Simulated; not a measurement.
Carrier properties of SnS$_{2}$ under load (space group P-3m1)

```xyz
3
Lattice="3.5765 0.0000 0.0000 -1.7882 3.0973 0.0000 0.0000 0.0000 5.2412" Properties=species:S:1:pos:R:3 pbc="T T T"
Sn     0.0000     0.0000     0.0000
S      0.0000     2.0649     1.4704
S      1.7882     1.0324     3.7708
```

All values below come from PBEsol+D3BJ with spin-orbit coupling, rigid bands (plane waves, PAW). Condition of this run: hydrostatic pressure 5 GPa (the target of the relaxation). Geometry: cell and atoms relaxed with PBEsol+d3bj, then loaded as said.

```
Property                                                                                                                                                          Result
---------------------------------------------------------------------------------------------------------------------------------------  -------------------------------
band gap                                                                                                                                                         0.58 eV
electron conductivity mass (300 K, dilute)                                                                                               0.38 (x), 0.38 (y), 0.23 (z) mₑ
hole conductivity mass (300 K, dilute)                                                                                                   1.47 (x), 1.47 (y), 0.23 (z) mₑ
effective density of states N_c (300 K)                                                                                                                      3.2e19 cm⁻³
effective density of states N_v (300 K)                                                                                                                      9.4e19 cm⁻³
density-of-states mass, electrons                                                                                                                                1.17 mₑ
density-of-states mass, holes                                                                                                                                     2.4 mₑ
Seebeck coefficient, n-type 1e19 cm⁻³, 300 K                                                                                                                   -336 μV/K
best n-type power factor at 300 K for τ = 10 fs (best axis; densities from 1e16 to 1e21 cm⁻³ tried, whether or not they can be reached)       28 μW/(cm·K²) at 1e20 cm⁻³
Seebeck coefficient, p-type 1e19 cm⁻³, 300 K                                                                                                                    370 μV/K
best p-type power factor at 300 K for τ = 10 fs (best axis; densities from 1e16 to 1e21 cm⁻³ tried, whether or not they can be reached)       31 μW/(cm·K²) at 1e20 cm⁻³
```

Rigid bands; masses and Seebeck coefficients take one relaxation time τ for all states and one kind of carrier; polarons and phonon drag are left out. Geometry: cell and atoms relaxed with PBEsol+D3(BJ).

PBEsol with a dispersion correction tends to overbind, so the cell can be several per cent short, in bad cases over ten, which usually narrows a gap: SnS2 under load (space group P-3m1).
